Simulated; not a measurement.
We consider RhCl3 (C2/m, No. 12), described by r²SCAN+rVV10 (plane waves, PAW).

Settings: plane-wave cutoff 500 eV, 8×8×8 k mesh, Fermi–Dirac smearing 0.05 eV, no spin polarisation, scalar-relativistic PAW data made under PBE.

Cell (relaxed at this level):

```
CELL_PARAMETERS angstrom
      2.98122    -5.16423     0.01402
      2.98122     5.16423     0.01402
     -1.91993     0.00000     5.66118
ATOMIC_POSITIONS crystal
  Rh 0.16663 0.83337 0.00000
  Rh 0.83337 0.16663 0.00000
  Cl 0.92221 0.57315 0.23113
  Cl 0.07779 0.42685 0.76887
  Cl 0.42685 0.07779 0.76887
  Cl 0.57315 0.92221 0.23113
  Cl 0.77602 0.77602 0.76704
  Cl 0.22398 0.22398 0.23296
```

Question: What does this level give for the band gap?

Answer: 
* **band gap**: 1.80 eV (on the SCF k mesh)

Spin–orbit coupling is not included.

Static lattice: no zero-point or thermal effects.

The program is a first-principles code.
